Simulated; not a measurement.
Energy of AlN in a hypothetical PtS-type structure (space group No. 131) less that of wurtzite AlN, by level of theory

No measured value is used here.

| level (code) | value (meV/atom) |
|---|---|
| PBE | 935 |
| PBEsol | 930 |
| PBE-D3(BJ) | 948 |

Each level is taken at its own relaxed cell. The program's density-functional and Hartree–Fock values are scalar-relativistic unless marked +SOC, with PAW data made under PBE.

The program is an electronic-structure code.
